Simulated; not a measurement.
Al vacancy + 3 H in metastable zinc-blende AlN (start: the Al site; 3 H on the vacancy's neighbours; 64-site cell, 2×2×2 shifted sampling). Computed with PBE, PAW (plane waves to 420 eV). Total energies of the localised charge states, counted from that of charge +1, and their image corrections (point charge with alignment, as the code gave them; a neutral defect has no image charge, so its 0.015 eV is no physical image term and lies within the level's uncertainty); the host's valence-band maximum lies at 6.722 eV on the cells' energy zero and its gap is 3.31 eV.

```csv
charge,moment (μB),E − E(first) (eV),correction (eV)
+1,1.0,0.000,0.072
0,not spin-polarised,7.109,0.015
```

### Question
Derive the transition levels above the valence-band maximum and say which of them are thermodynamic.

### Answer
A level is the Fermi energy at which two charges have equal formation energy: ε(q/q′) = [E(q′) + corr(q′) − E(q) − corr(q)] / (q − q′) − E_VBM.
ε(+1/0) = [(7.109 + 0.015) − (0.000 + 0.072)] / 1 − 6.722 = 0.33 eV
Thermodynamic levels at least 0.1 eV inside the gap: (+1/0) at 0.33 eV. They hold to tenths of an eV in this cell. Only the charges listed were compared. The geometries come from one start.
